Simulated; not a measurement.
# MoS2, element substitutions

Take MoS2 in the 2H-MoS2 type structure (space group P6_3/mmc, No. 194; a = 3.149 Å, c = 12.090 Å; layered, stacked along the Cartesian z axis) as the base.

Each row replaces one element on all its sites; cell and atoms are relaxed.

Computed with Kohn–Sham DFT with the PBE-D3(BJ) functional, run with PAW and 420 eV plane waves, scalar-relativistic without spin-orbit coupling.

Candidates:
(a) Mo → Pb
(b) Mo → Re
(c) S → Pd

Base values:

| Quantity | Result |
|---|---|
| Volume per atom | 17.31 Å³ |

Problem. Order them by volume per atom, highest first.

Solution. (a) Mo → Pb (22.88 Å³), (b) Mo → Re (16.69 Å³), (c) S → Pd (14.84 Å³)

Relaxations started from symmetric cells, and stability against distortions was not tested. As relaxed here, PbS2, ReS2 and MoPd2 are hypothetical phases, not in the database extracts checked. All final runs are without spin polarisation. PbS2 and MoPd2 changed shape or symmetry markedly on relaxing and may have left the parent's structure type. The program warned that a D3 coordination switch lies within reach, so dispersion energies are less smooth here.
